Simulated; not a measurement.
MgS (F-43m, No. 216; start mp-13032; metastable phase), treated with PBE0 form with 35 % exact exchange (PAW).

Numerical settings: plane-wave cutoff 460 eV, 8×8×8 k mesh, Fermi–Dirac smearing 0.01 eV, scalar-relativistic PAW data made under PBE.

Cell (relaxed with PBEsol):

```
MgS
1.0
    0.00000     2.82589     2.82589
    2.82589     0.00000     2.82589
    2.82589     2.82589     0.00000
Mg S
1 1
Cartesian
  0.00000   0.00000   0.00000
  1.41295   1.41295   1.41295
```

Question: What does this level give for the band gap?

Answer: 
band gap: 5.95 eV (on the SCF k mesh) (direct)

Computed values are for the static lattice.

A start named mp-… is a Materials Project structure, which can be a computed phase never made.
